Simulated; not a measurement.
Consider PbI$_{2}$ in the CdI2 type structure (space group P-3m1, No. 164; a = 4.5590 Å, c = 6.9727 Å). Axes: x lies along a and z along c of the hexagonal cell.

All numbers come from PBE-D3(BJ), scalar-relativistic without spin-orbit coupling.

Strains are applied to the cell and any free atomic positions relax; under biaxial strain the out-of-plane vector relaxes too.

One change was made to it. Results:

```tsv
quantity	base	after
band gap	2.18 eV	1.82 eV
electron mass	1.0 mₑ along k, 0.23 mₑ across (at A)	0.56 mₑ along k, 0.20 mₑ across (at A)
```

Task: Name the change that was made.
A) tensor shear ε_xz = −1.19 %
B) isotropic strain −5.83 %
C) biaxial strain −0.34 %, plane normal [001], relaxed out of plane
D) biaxial strain −4.70 %, plane normal [001], relaxed out of plane

Result: B, isotropic strain −5.83 %. For comparison, the band gap in the other runs: biaxial strain −4.70 %, plane normal [001], relaxed out of plane gives 2.28 eV; biaxial strain −0.34 %, plane normal [001], relaxed out of plane gives 2.18 eV; tensor shear ε_xz = −1.19 % gives 2.18 eV.

With I and Pb present, leaving out spin-orbit coupling can change the band edges. Masses are band curvatures over ±0.01 Å⁻¹ around the edge. Along k means along the line from Γ to the band edge. No phonon test of stability was made.
